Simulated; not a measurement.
The reference is BeTe in the zinc blende structure (space group F-43m, No. 216; a = 5.664 Å). Axes: x, y, z lie along the cube axes.

Perturbation: biaxial strain −2.63 %, plane normal [001], relaxed out of plane (Cartesian); in-plane vectors clamped, the third vector and the atoms free.

Levels (PAW): PBE (420 eV, no spin-orbit coupling); PBE+SOC (420 eV, noncollinear with spin-orbit coupling).

The geometry is relaxed with PBE.

PBE band gap: 1.75 eV
PBE smallest direct gap: 3.50 eV
PBE valence-band top at Γ: 0.00, 0.00, -0.27 eV
PBE gap character: indirect, Γ → X

Problem. How does going to PBE+SOC change the band gap, smallest direct gap, valence-band top at Γ and gap character?

Solution. The band gap shrinks by 0.297 eV (1.75 eV → 1.46 eV); the smallest direct gap decreases by 0.32 eV to 3.18 eV; the valence-band top at Γ (three highest Kramers pairs, from the VBM) becomes 0.00, -0.17, -1.06 eV (PBE: 0.00, 0.00, -0.27 eV); the gap character stays indirect, Γ → X.

Single points use the geometry relaxed with PBE. Differences between runs with and without spin-orbit coupling are approximate. With Te present, leaving out spin-orbit coupling can change the band edges. No phonon test of stability was made. k-point labels follow each cell's own Brillouin zone.
